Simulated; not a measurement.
Brucite Mg(OH)2 (model structure), treated with r²SCAN (PAW).

Settings: plane-wave cutoff 500 eV, 12×12×6 k mesh (along the axes of the cell as run), gaussian smearing 0.02 eV, scalar-relativistic PAW data made under PBE.

Cell (relaxed at this level):

```xyz
5
Lattice="1.5722 -2.7230 0.0000 1.5722 2.7230 0.0000 0.0000 0.0000 4.6787" Properties=species:S:1:pos:R:3 pbc="T T T"
Mg     0.0000     0.0000     0.0000
H      1.5722     0.9077     1.9965
H      1.5722    -0.9077     2.6822
O      1.5722     0.9077     1.0366
O      1.5722    -0.9077     3.6422
```

### Question
What does this level give for the band gap?

### Answer

- band gap: 5.19 eV (on the SCF k mesh)

Computing time: roughly 21 core-seconds.

A model structure was made by putting elements into a prototype or built by hand; here it ended with the formula and space group of a phase in our tables.
